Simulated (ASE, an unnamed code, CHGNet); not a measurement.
Lattice parameter c of L1₀ (CuAu-type) CuAu: levels of theory against measurement

Reference value: 3.67 Å (measured, temperature not stated, no zero-point or thermal correction; as tabulated in Mehl et al. (2016), arXiv:1607.02532).

```csv
level (code),value (Å),difference (%)
EMT (ASE),3.581,-2.43
CHGNet-r²SCAN,3.462,-5.67
PBE (unnamed code),3.661,-0.25
PBE-D3(BJ) (unnamed code),3.587,-2.26
r²SCAN+SOC (unnamed code),3.614,-1.53
PBE0 (unnamed code),3.522,-4.03
Hartree–Fock (unnamed code),3.775,+2.86
```

The reference's temperature isn't stated, so close values are not ranked against it. Off by more than 1.75 %, or 2.45 % on the side where a correction would as a rule narrow the miss (bounds picked here): CHGNet-r²SCAN (-5.67 %), PBE0 (-4.03 %), Hartree–Fock (+2.86 %).

The measured value isn't corrected to a static lattice, so vibrations enter the comparison.  Density-functional levels without +SOC have no spin–orbit coupling. PBE0, Hartree–Fock: the run has no spin polarisation, so it can have missed a magnetic state. Cutoffs and k meshes differ between the levels. The unnamed code's density-functional and Hartree–Fock values are scalar-relativistic unless marked +SOC, with PAW data made under PBE.

Empirical potentials (EMT) are fitted to chosen data: where that held the value shown, agreement is built in, and what lay outside the fit can be far off. Machine-learned potentials (CHGNet-r²SCAN) are trained on DFT data: a solid inside that data is no test of them.

Differences are worked out from the printed values.

The unnamed code is a program for electronic structure.
